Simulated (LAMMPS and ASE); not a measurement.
Interatomic potentials scored against PBE, large cores on Se, Te, I, Au, Hg on 5 thermal frames of Au (fcc), 32 atoms, from DFT MD at 1120 K and 0 GPa (started from the crystal; in some frames atoms sit far off their fcc sites, so not all are of an ordered crystal).

Reference: DFT, PBE, plane waves, the unnamed code's default PAW set, large cores on Se, Te, I, Au, Hg, run with the unnamed code on a 2x2x2 k-point mesh shifted by half a step, whose own sampling error enters the misses (most for metals); rms force 0.82 eV/Å, static pressure 0.7 GPa, which carries the basis error of a finite cutoff. Potentials ran in LAMMPS and ASE. The MPtrj networks were trained on PBE and PBE+U, and their training set holds relaxations of crystals, many of these compositions among them. Potentials trained on another functional, or fitted to measurement, also carry the gap between that and the reference.

- SevenNet-0: SevenNet-0, trained on MPtrj
- MEAM library.meam-Au: classical MD, LAMMPS pair style meam, file library.meam (library.meam-Au)
- fitted Lennard-Jones: Lennard-Jones 12-6 pair potential, with sigma and epsilon fitted to these very forces
- CHGNet 0.3.0: CHGNet 0.3.0, trained on MPtrj (PBE and PBE+U)
- EMT: effective-medium theory as shipped with ASE
- EAM-type universal-3 set of Foiles, Baskes and Daw: classical MD, LAMMPS pair style eam, the elements' _u3.eam files (universal-3 set of Foiles, Baskes and Daw)
- CHGNet r2SCAN: CHGNet transfer-learned on r2SCAN data
- SevenNet-l3i5: SevenNet-l3i5, trained on MPtrj

Task: Which of these can stand in for the reference forces here, and which do worse than predicting no force at all?

Result: Best of all: SevenNet-0, 11 % of the rms force. Best of those that run as cheap classical or fitted potentials: fitted Lennard-Jones, 21 %. Within 20 %: SevenNet-0, SevenNet-l3i5. Worse than zero force: none. All, as per cent of the rms force: SevenNet-0 11, SevenNet-l3i5 12, fitted Lennard-Jones 21, CHGNet 0.3.0 36, EMT 58, EAM-type universal-3 set of Foiles, Baskes and Daw 61, CHGNet r2SCAN 66, MEAM library.meam-Au 92.

Caution: the potential MEAM library.meam-Au is a first-neighbour MEAM set with a 4 Å cutoff, used here without a parameter file and away from the static properties it was fitted to.
